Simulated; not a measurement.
System: zinc-blende TlCl (model structure). Method: PBE (plane waves, PAW).

Numerical settings: plane-wave cutoff 500 eV, 10×10×10 k mesh, Fermi–Dirac smearing 0.05 eV, scalar-relativistic PAW data made under PBE.

Cell (relaxed at this level):

```
CELL_PARAMETERS angstrom
      0.00000     3.60241     3.60241
      3.60241     0.00000     3.60241
      3.60241     3.60241     0.00000
ATOMIC_POSITIONS crystal
  Tl 0.00000 0.00000 0.00000
  Cl 0.25000 0.25000 0.25000
```

Problem. What does this level give for the band gap?

Solution. 
- band gap = 3.26 eV (on the SCF k mesh)

Note: the relaxation could raise the start's symmetry but not lower it, so the cell can be a saddle point.

Spin–orbit coupling is not included; with these elements it can move the gap by several tenths of an eV or more.

A model structure was made by putting elements into a prototype or built by hand; it is no filed structure, need not be a known phase, and can be a saddle point held by its symmetry.
